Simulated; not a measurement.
Terminations of the (0001) surface of hcp Zr, measured from the surface 'clean 1x1'. Atoms come from or go to: Al: fcc Al, Ge: germanium, Mo: bcc Mo, Rh: fcc Rh, Ru: hcp Ru, Ta: bcc Ta, Ti: hcp Ti, Zr: hcp Zr. ΔE is the energy of forming the row's surface from that one (negative: more stable at these reservoirs); the vacuum level's shift is aligned on the shared bottom. No zero-point or thermal terms. "Bonds formed" in brackets counts pairs of atoms that drew nearer in relaxing, by a loose distance cut; they can stay well beyond the bond length of hcp Zr and needn't be chemical bonds. These are constructed structures in small cells; real faces may alloy, dewet or reconstruct in larger ones, and not all known structures of the face are among them. Slabs of about 13 Å with all that they carry, Fermi-Dirac smearing of 0.1 eV. Bottom of the slabs: a bare face, its two planes held. Relaxed from the named starts with such symmetry as they have, on meshes of like density; energies extrapolated to zero smearing; no spin-orbit coupling, no U. Spin-polarised runs, if any, are marked in brackets, and their order is one that fits the cell; the others ran without spin. A dash marks a value that is undefined for that row (no clear gap, or no work function of a gapped slab) or was not read reliably on its mesh.

Level of theory: PBE (plane waves to 420 eV, PAW).

```
surface                                                                                        atoms added per 1x1  ΔE per 1x1 (eV)  shift of the vacuum level (eV)  work function (eV)
---------------------------------------------------------------------------------------------  -------------------  ---------------  ------------------------------  ------------------
a pseudomorphic layer of Mo in the host's stacking                                                           +1 Mo              [?]                           -0.01                4.17
clean 1x1                                                                                                     none             0.00                            0.00                4.18
a pseudomorphic layer of Ta in the host's stacking                                                           +1 Ta             0.98                            0.25                4.42
a layer of Ta in place of the second plane                                                            +1 Ta, -1 Zr             0.56                           -0.15                4.03
a layer of Ru in place of the second plane (1 Zr–Zr bonds formed)                                     +1 Ru, -1 Zr            -0.27                           -0.30                3.87
one row in 4 of the top plane missing (3 Zr–Zr bonds formed; like top atoms buckled by 0.4 Å)             -0.25 Zr             0.14                           -0.47                3.71
a pseudomorphic layer of Al in the host's stacking                                                           +1 Al            -0.40                            0.32                4.49
a layer of Rh in place of the second plane (1 Zr–Zr bonds formed)                                     +1 Rh, -1 Zr            -0.89                           -0.37                3.81
one row in 2 of the top plane missing                                                                      -0.5 Zr             0.32                           -0.86                3.31
a pseudomorphic layer of Ge in the host's stacking                                                           +1 Ge              [?]                            0.84                5.01
a pseudomorphic layer of Ti in the host's stacking                                                           +1 Ti             0.32                           -0.21                3.96
top plane shifted to the other hollow                                                                         none             0.04                           -0.01                4.18
```

Complete the blanks.


- a pseudomorphic layer of Mo in the host's stacking, ΔE per 1x1 (eV): 1.44
- a pseudomorphic layer of Ge in the host's stacking, ΔE per 1x1 (eV): -0.53
